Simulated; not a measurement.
Consider this model of amorphous Ti20O41Sr.

```
CELL_PARAMETERS angstrom
      9.04545     0.11652     0.22913
      0.11652     9.27254    -0.05987
      0.22913    -0.05987     9.18839
ATOMIC_POSITIONS crystal
  Ti 0.17755 0.65157 0.63791
  Ti 0.88042 0.22487 0.30886
  Ti 0.63536 0.08835 0.04018
  Ti 0.25932 0.16998 0.24634
  Ti 0.30996 0.03317 0.94526
  Ti 0.53550 0.38034 0.20040
  Ti 0.29013 0.85416 0.42393
  Ti 0.00338 0.64807 0.13054
  Ti 0.17784 0.47813 0.37139
  Ti 0.63264 0.62666 0.77354
  Ti 0.47847 0.33581 0.85830
  Ti 0.63540 0.99037 0.35751
  Ti 0.76640 0.57310 0.37128
  Ti 0.92276 0.85947 0.48925
  Ti 0.98866 0.00973 0.99074
  Ti 0.86373 0.35422 0.97104
  Ti 0.68931 0.00365 0.71938
  Ti 0.60486 0.73629 0.15682
  Ti 0.79488 0.36237 0.66475
  Ti 0.32616 0.63853 0.97618
  O  0.28722 0.06862 0.40580
  O  0.32593 0.23000 0.81902
  O  0.46596 0.51505 0.76155
  O  0.89952 0.19149 0.09549
  O  0.52930 0.03373 0.87708
  O  0.21004 0.62419 0.14646
  O  0.99406 0.71420 0.61629
  O  0.93939 0.29197 0.79692
  O  0.26995 0.64372 0.42838
  O  0.78743 0.65023 0.15855
  O  0.41091 0.14572 0.09235
  O  0.64025 0.25621 0.72096
  O  0.15027 0.44734 0.56202
  O  0.55432 0.56664 0.27872
  O  0.27959 0.83563 0.61702
  O  0.08593 0.28479 0.29941
  O  0.09263 0.86669 0.37446
  O  0.19894 0.61794 0.83432
  O  0.60824 0.16509 0.25939
  O  0.64650 0.30269 0.01181
  O  0.59233 0.03140 0.54483
  O  0.15601 0.06092 0.10987
  O  0.55339 0.68318 0.97502
  O  0.79738 0.04168 0.90205
  O  0.71589 0.53274 0.56914
  O  0.47796 0.85017 0.31169
  O  0.32672 0.84306 0.97556
  O  0.68120 0.92124 0.13795
  O  0.76919 0.50498 0.84190
  O  0.12611 0.02191 0.84427
  O  0.41780 0.44454 0.03652
  O  0.75161 0.78030 0.40937
  O  0.98030 0.57331 0.33388
  O  0.98763 0.82212 0.03894
  O  0.75295 0.38709 0.27426
  O  0.88551 0.99852 0.62821
  O  0.66975 0.81007 0.72023
  O  0.88719 0.27804 0.50764
  O  0.84683 0.03433 0.35023
  O  0.35257 0.35481 0.30737
  O  0.99546 0.47793 0.03009
  Sr 0.13524 0.17988 0.63166
```

Methods: PBE, scalar-relativistic without spin-orbit coupling; r2SCAN, scalar-relativistic without spin-orbit coupling; HSE06, scalar-relativistic without spin-orbit coupling. Neutral PBE cell, which sets geometry, pressure and energy: sampling: a 2×2×2 Γ-centred mesh; Fermi-Dirac width 0.02 eV; no spin polarisation. Exact exchange is cut at the faces of this 9 Å cell, which leaves hybrid gaps a finite-size error.

The cell was made by melting and quenching with the CHGNet potential and then relaxed with DFT. O atoms were pushed apart during the dynamics, to hinder bonds among them. The hot cell started wider than the set density and was brought back towards it in steps. It is the lowest in DFT energy of 2 quenches. It is a model cell: composition and starting density were chosen by hand, and all elements were melted together. No dispersion term was used. The quench was far faster than any real one, so the model tends to hold more defects than a real film. One small periodic cell is one sample of the glass; other quenches scatter about these values. The volume was held where the preparation left it and the shape relaxed.

Task: Give the pressure, the energy against reference phases and the spacing of the highest filled and lowest empty levels.

Result: 
```json
{
 "Pressure on a 2×2×2 Γ-centred mesh": "1.69 GPa",
 "Largest force and stress component on that mesh (the relaxation ran on the zone centre alone)": "0.14 eV/Å and 1.8 GPa",
 "Energy relative to anatase TiO2 + tetragonal SrTiO3 (lowest mix at this level among the phases computed, not always the ambient ones)": "0.123 eV/atom",
 "Level gap on a 2×2×2 Γ-centred mesh (PBE)": "2.53 eV",
 "Level gap at the zone centre (PBE)": "2.65 eV",
 "Level gap at the zone centre (r2SCAN)": "2.98 eV",
 "Level gap at the zone centre (HSE06)": "4.16 eV",
 "Distance between the nearest levels spread over more than a fifth of the atoms or a third of the atoms of their main element (six at least) (PBE, zone centre)": "2.78 eV"
}
```

Task: At PBE and the zone centre, how localised are the states just below and above the Fermi level (participation number: the atoms over which a state spreads)?

Result: The highest filled state is spread over 13.4 atoms' worth, largest on O47, with weights by element (charge in smoothed Voronoi cells) O 0.94, Ti 0.06, Sr 0.00. The lowest empty state is spread over 6.6 atoms' worth, largest on Ti13, with weights by element (charge in smoothed Voronoi cells) Ti 0.79, O 0.21, Sr 0.00.

At PBE the levels at the empty edge of the gap are localised (band-tail or defect states).

Bonds are counted up to Ti-Ti 3.12 Å, Ti-O 2.34 Å, Ti-Sr 3.65 Å, O-O 1.58 Å, O-Sr 3.13 Å, Sr-Sr 4.18 Å. Two cations that share two anions don't count as bonded, nor two that share one unless they lie closer than Ti-Ti 3.04 Å, Ti-Sr 3.55 Å, Sr-Sr 4.07 Å.

Added carriers, by PBE, scalar-relativistic without spin-orbit coupling on the zone centre alone. Charged cells keep the cell fixed and stand in a uniform background, with no image correction, at a width of 0.01 eV; where the count is odd the moment is locked at 1 μB, unless the neutral cell bore moments. Each starts from the undistorted neutral geometry alone. PBE's self-interaction favours spread-out carriers, so it can miss traps that a hybrid finds.

Task: What happens at PBE when the cell takes an extra electron and the atoms relax?

Result: Relaxation lowers the charged cell by 0.18 eV. The largest moves are Ti13 0.12 Å, O54 0.09 Å, O52 0.07 Å, O45 0.07 Å. The level that holds the added charge spreads over 5.9 atoms' worth, most on Ti13 (weight 0.35): a localised (trapped) carrier, which neighbours of that atom can share. No bond crosses its cut-off with a change of over 0.15 Å (metal-metal contacts aside). Made neutral again at that geometry, the cell lies +0.26 eV from the neutral start.

Task: What happens at PBE when the cell takes a hole and the atoms relax?

Result: Relaxation lowers the charged cell by 0.24 eV. The largest moves are Ti5 0.15 Å, O43 0.15 Å, Ti10 0.12 Å, Ti20 0.10 Å. The level that was emptied spreads over 3.2 atoms' worth, most on O47 (weight 0.52): a localised (trapped) carrier, which neighbours of that atom can share. No bond crosses its cut-off with a change of over 0.15 Å (metal-metal contacts aside). Made neutral again at that geometry, the cell lies +0.77 eV from the neutral start.
